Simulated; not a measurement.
An input (PBE, without spin-orbit coupling, earlier PAW set):

Input:
```yaml
crystal:
  lattice:
    - [4.0425249458, 0, 0]
    - [0, 4.0425249458, 0]
    - [2.0212624729, -2.0212624729, 2.8185673344]
  atoms:
    - { symbol: Te, position: [0.25, 0.25, 0.5] }
    - { symbol: Be, position: [0, 0, 0] }
basis: { ecutwfc: 420, ecutrho_ratio: 4, xc_grid: 2, fft_grid_basis: typed }
kpoints: { mp_grid: { grid: [10, 10, 10] } }
hamiltonian:
  xc: pbe
  dispersion: none
  pseudopotentials: { paw: { folder: ./paw }, kind: paw }
scf: { occupations: { method: fermi_dirac, width: 0.05 } }
relax: { f_tol: 0.005, max_steps: 50, cell: { stress_tol: 0.01, fix: [a, b, gamma] } }
output: { forces: true, stress: true }
checkpoint: { write: state.ck, write_every: 1000 }
```

**Question.** Which symmetry and how many k-points will the program report, and about how many plane waves at Γ?

**Answer.** Space group I-4m2 (ITA 119) with 8 operations, k-points 102 of 1000, and 925 plane waves at Γ.

**Question.** And the final pressure?

**Answer.** -0.64 GPa (compression positive).

The cells carry an imposed strain or load. Stability against distortions was not tested. The cell was made from BeTe in the zinc blende structure (space group F-43m, No. 216) by this change: biaxial strain +0.94 %, plane normal [001], relaxed out of plane.
